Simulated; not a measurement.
Unnamed-code run on WSi2 (I4mm, 3 atoms in the cell): self-consistent single point.

Level of theory: PBE (plane waves, PAW; the unnamed code).

The change in words: lattice scaled by 0.98; basis.ecutwfc: 420 eV → 1010 eV. Reference geometry:
```
CELL_PARAMETERS angstrom
     -1.60018     1.60018     3.90326
      1.60018    -1.60018     3.90326
      1.60018     1.60018    -3.90326
ATOMIC_POSITIONS crystal
  Si 0.67141 0.67141 0.00000
  Si 0.33500 0.33500 0.00000
  W  0.00000 0.00000 0.00000
```

Reference input (self-consistent single point, DFT, PBE, plane waves, default PAW files): basis.ecutwfc = 420 eV; kpoints.mp_grid.grid = 12 12 12; hamiltonian.xc = pbe; hamiltonian.pseudopotentials = {kind: paw} (the program's default PAW files); scf.occupations.method = gaussian; scf.occupations.width = 0.1 eV. This run's input differs from it in these lines:

Unnamed-code input:
```diff
@@ -2,5 +2,5 @@
   lattice:
-    - [-1.60018500, 1.60018500, 3.90325500]
-    - [1.60018500, -1.60018500, 3.90325500]
-    - [1.60018500, 1.60018500, -3.90325500]
+    - [-1.56818100, 1.56818100, 3.82519000]
+    - [1.56818100, -1.56818100, 3.82519000]
+    - [1.56818100, 1.56818100, -3.82519000]
   atoms:
@@ -10,3 +10,3 @@
 basis:
-  ecutwfc: 420.0 eV
+  ecutwfc: 1010.0 eV
 kpoints:
```

Log, with long lists cut:

```
SCF iter   1: F=—  HF=-11657.232651 eV  |F-HF|=—  |Δ(HF+E_count)|=         —  Δρ=3.94e-3  dr2=4.26e-3  ethr=1.77e-3  ⟨swp⟩=5.1  Hψ=14197  notcnv=0
all-band conjugate gradients solve this SCF's bands
preconditioner: auto → Kerker (q_TF=auto, 2.495 Å⁻¹)
SCF iter   2: F=—  HF=-11657.232347 eV  |F-HF|=—  |Δ(HF+E_count)|=   3.04e-4  Δρ=2.31e-3  dr2=1.68e-3  ethr=1.94e-5  ⟨swp⟩=1.0  Hψ=3749  notcnv=0
SCF iter   3: F=—  HF=-11657.232079 eV  |F-HF|=—  |Δ(HF+E_count)|=   2.68e-4  Δρ=2.37e-4  dr2=1.75e-5  ethr=7.66e-6  ⟨swp⟩=2.1  Hψ=3385  notcnv=0
SCF iter   4: F=—  HF=-11657.232046 eV  |F-HF|=—  |Δ(HF+E_count)|=   3.35e-5  Δρ=7.33e-5  dr2=4.31e-6  ethr=7.97e-8  ⟨swp⟩=2.0  Hψ=3586  notcnv=0
SCF iter   5: F=—  HF=-11657.232045 eV  |F-HF|=—  |Δ(HF+E_count)|=   9.23e-7  Δρ=2.22e-5  dr2=1.99e-7  ethr=1.96e-8  ⟨swp⟩=2.4  Hψ=3322  notcnv=0
SCF iter   6: F=-11657.232045 eV  HF=-11657.232045 eV  |F-HF|=8.82e-10  |Δ(HF+E_count)|=   1.86e-8  Δρ=3.38e-6  dr2=3.46e-9  ethr=4.55e-10  ⟨swp⟩=5.5  Hψ=9856  notcnv=0
SCF 1 converged in 6 iterations: F = -11657.232045 eV  dr2 = 3.46e-9
Free energy (F): -11657.232045 eV
Internal energy: -11657.231105 eV  (E = F + TS)
E sigma→0 (E₀):  -11657.231575 eV
Entropy (-TS):   -0.000940 eV (-0.313 meV/atom)
Fermi energy:    18.228133 eV
--- Forces (eV/Å), atoms counted from 1 ---
  atom   1  Si     0.00000000     0.00000000    -0.52588402
  atom   2  Si    -0.00000000     0.00000000     0.03068348
  atom   3  W     -0.00000000     0.00000000     0.49520032
--- Stress (GPa, compression-positive) ---
       21.551958       0.000000      -0.000000
        0.000000      21.551958      -0.000000
        0.000000       0.000000      24.812189
  P = ⅓ Tr σ = 22.6387 GPa (226.387 kbar)
  The stress holds the Pulay correction. Without it, at fixed plane waves, as pw.x and ABINIT print it: P = 22.6378 GPa
```

The run converged in 6 iterations. Against the reference run the free energy rises by 66.4 meV/atom, the pressure goes from 5.67 to 22.64 GPa and the largest force goes from 0.573 to 0.526 eV/Å.

The starting cell has typed, rounded lattice constants, without a prior relaxation at this level. Its lattice was rescaled by up to half a per cent. One atom was moved a little off its site on purpose. For this run, on top of that: lattice scaled by 0.98. Spin polarisation is off. The unnamed code's pressure includes its estimate of the finite-basis (Pulay) stress.

Cost on one core of a shared machine: roughly 40 s.
